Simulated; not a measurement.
Consider the following.

```
CELL_PARAMETERS angstrom
      3.25424     0.00000     0.00000
     -1.62712     2.81826     0.00000
      0.00000     0.00000    25.70210
ATOMIC_POSITIONS crystal
  Mo 0.66667 0.33333 0.86722
  Mo 0.66667 0.33333 0.38136
  Mo 0.33333 0.66667 0.62923
  Mo 0.33333 0.66667 0.12441
  S  0.66667 0.33333 0.68826
  Se 0.66667 0.33333 0.18955
  Se 0.33333 0.66667 0.93275
  S  0.33333 0.66667 0.44041
  S  0.33333 0.66667 0.80815
  Se 0.33333 0.66667 0.31578
  Se 0.66667 0.33333 0.56367
  Se 0.66667 0.33333 0.05922
```

No spin polarisation.

All numbers come from an electronic-structure code, r2SCAN+rVV10, PAW, cutoff 500 eV, scalar-relativistic without spin-orbit coupling, earlier PAW set. k-mesh 12×12×2 (Γ-centred); smearing 0.05 eV (Fermi–Dirac).

Predict the band gap and gap character.


- Band gap: 0.50 eV
- Gap character (in this cell's own zone, which can be folded): indirect, Γ → a point about halfway between K and Γ, near (0.18, 0.18, 0)

Each cell is one ordered arrangement of few atoms, which overstates ordering effects compared with a random alloy. Stability against distortions was not tested. The cell was made from MoSe2 by this change: x(S) = 0.375, 12 atoms, P3m1.
